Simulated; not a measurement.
# Response to strain in CaSe

The parent structure is CaSe in the rock salt structure (space group Fm-3m, No. 225; a = 5.958 Å). Axes: x, y, z lie along the cube axes.

Strains are applied to the cell and any free atomic positions relax; under biaxial strain the out-of-plane vector relaxes too.

Computed with PBE, PAW, 420 eV (spin-orbit coupling left out).

| biaxial strain, plane normal [111], relaxed out of plane (%) | band gap (eV) |
|---|---|
| -2.5 | 1.91 |
| -2.08 | 1.94 |
| -1.67 | 1.97 |
| -1.25 | 2.00 |
| -0.83 | ? |
| -0.42 | 2.06 |
| 0 | 2.08 |

Fit E_g = E₀ + Dε (ε in %) to the rows shown and predict the withheld row.

Least squares on the printed values gives E₀ = 2.08 eV, D = 69.2 meV per % of strain (largest residual 0.00 eV); this predicts 2.03 eV, and the run gives 2.03 eV, in agreement.

No phonon test of stability was made.
